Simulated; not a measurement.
```
CELL_PARAMETERS angstrom
      4.04837     0.00000     0.00000
     -2.02418     3.50599     0.00000
      0.00000     0.00000    79.44928
ATOMIC_POSITIONS crystal
  Al 0.00000 0.00000 0.00002
  As 0.00000 0.00000 0.03133
  Al 0.66667 0.33333 0.04173
  As 0.66667 0.33333 0.07294
  Al 0.33333 0.66667 0.08335
  As 0.33333 0.66667 0.11457
  Al 0.00000 0.00000 0.12499
  As 0.00000 0.00000 0.15621
  Al 0.66667 0.33333 0.16662
  As 0.66667 0.33333 0.19783
  Al 0.33333 0.66667 0.20832
  As 0.33333 0.66667 0.23964
  Al 0.66667 0.33333 0.25003
  As 0.66667 0.33333 0.28124
  Al 0.00000 0.00000 0.29165
  As 0.00000 0.00000 0.32286
  Al 0.33333 0.66667 0.33335
  As 0.33333 0.66667 0.36467
  Al 0.00000 0.00000 0.37506
  As 0.00000 0.00000 0.40627
  Al 0.66667 0.33333 0.41668
  As 0.66667 0.33333 0.44790
  Al 0.33333 0.66667 0.45832
  As 0.33333 0.66667 0.48954
  Al 0.00000 0.00000 0.49995
  As 0.00000 0.00000 0.53116
  Al 0.66667 0.33333 0.54166
  As 0.66667 0.33333 0.57297
  Al 0.00000 0.00000 0.58337
  As 0.00000 0.00000 0.61458
  Al 0.33333 0.66667 0.62498
  As 0.33333 0.66667 0.65619
  Al 0.66667 0.33333 0.66668
  As 0.66667 0.33333 0.69800
  Al 0.33333 0.66667 0.70839
  As 0.33333 0.66667 0.73960
  Al 0.00000 0.00000 0.75002
  As 0.00000 0.00000 0.78124
  Al 0.66667 0.33333 0.79165
  As 0.66667 0.33333 0.82288
  Al 0.33333 0.66667 0.83329
  As 0.33333 0.66667 0.86450
  Al 0.00000 0.00000 0.87499
  As 0.00000 0.00000 0.90631
  Al 0.33333 0.66667 0.91670
  As 0.33333 0.66667 0.94791
  Al 0.66667 0.33333 0.95832
  As 0.66667 0.33333 0.98953
```

Level of theory: PBE (plane waves to 420 eV, PAW). No spin–orbit coupling; PBE gaps are too small against experiment. Its k-point mesh 9×9×1, Fermi–Dirac width 0.01 eV.

Problem. Which polytype is this, and how does it compare with the cubic form?

Solution. AlAs 24R (hcccchcc), stacking ACBACBCABACBACABCBACBABC, hexagonality 25 %, space group R3m (a stacking that need not occur in nature); +1.1 meV/atom against 3C, layer spacing over a = 0.8177 (ideal 0.8165).
